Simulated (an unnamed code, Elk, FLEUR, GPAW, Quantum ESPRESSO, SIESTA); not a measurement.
One structure in several programs: MnZn3 (P-6m2, 4 atoms in the cell)

Self-consistent single point, at a second geometry (lattice scaled by 0.98). First geometry:

```
CELL_PARAMETERS angstrom
      2.72498     0.00000     0.00000
     -1.36249     2.35990     0.00000
      0.00000     0.00000     8.76211
ATOMIC_POSITIONS crystal
  Mn 0.66667 0.33333 0.00000
  Zn 0.66667 0.33333 0.50000
  Zn 0.33333 0.66667 0.24142
  Zn 0.33333 0.66667 0.75858
```
Moments meant for the start (each program seeds them in its own way; μB, in the order of the atoms Mn Zn Zn Zn): 4.0 0.0 0.0 0.0.

Shared settings, as the unnamed code writes them: kpoints.mp_grid.grid = 11 11 3; scf.occupations.method = gaussian; scf.occupations.width = 0.1 eV. Potentials and cutoffs stand in the table.

```tsv
code	model	ΔF from the first geometry (meV/atom)	pressure (GPa)	largest force (eV/Å)	size of the net moment (μB/atom)	cutoff
GPAW	PBEsol, GPAW PAW datasets PBEsol (made by gpaw-setup)	-23.8	-2.05	0.007	0.49	800 eV
Quantum ESPRESSO	PBEsol, GBRV 1.5 ultrasoft (PBESOL) pseudopotentials	-19.0	-2.18	0.013	0.53	50 Ry
FLEUR	PBEsol, all-electron FLAPW (FLEUR), scalar-relativistic valence	–	–	0.004	0.50	Kmax 4.3 1/bohr
Elk	PBEsol, all-electron FP-LAPW, Elk's shipped species files, default APW+lo basis	–	–	–	0.50	rgkmax 7
unnamed code	PBEsol, PAW files made with PBE	-22.9	-2.31	0.007	0.50	default
SIESTA	GGA PBEsol, numerical atomic orbitals DZP, PseudoDojo PBEsol standard norm-conserving potentials (rewritten from UPF to PSML)	-82.3	-13.73	0.725	0.52	grid 400 Ry
```

For Quantum ESPRESSO (by 1.1 GPa) the energy change implies a higher mean pressure, against the two pressures, than for the other programs: a sign of finite-basis (Pulay) stress.

A dash marks a value that a program does not give, or that is left out as unsure.

On the unnamed code's run: with one magnetic atom in the cell only a parallel order is possible.

The spread over the programs that give each value: ΔF from the first geometry within 63.3 meV/atom; pressure within 11.68 GPa; largest force within 0.721 eV/Å; size of the net moment within 0.04 μB/atom.

SIESTA uses small atom-centred bases, whose incompleteness enters pressures, forces and empty levels differently from a plane-wave cutoff. FLEUR and Elk treat all electrons, but the usual bases taken here (sphere radii, linearisation, local orbitals, empty states) were not tested for convergence, so the values are no reference for the others. The unnamed code's pressure is given at a fixed set of plane waves, as the other plane-wave codes print theirs; with its correction for the finite basis it is -2.16 GPa. In the pressure, SIESTA (by 11.55) lies more than 1 GPa from the median of the plane-wave programs. In the force vectors, SIESTA (by 0.718) lies more than 0.08 eV/Å from the median of the plane-wave programs.

The starting cell comes from a database of computed structures (which also holds hypothetical and non-ambient phases and stackings), without a prior relaxation at this level. For this run, on top of that: lattice scaled by 0.98.

Keys are those of the unnamed code.
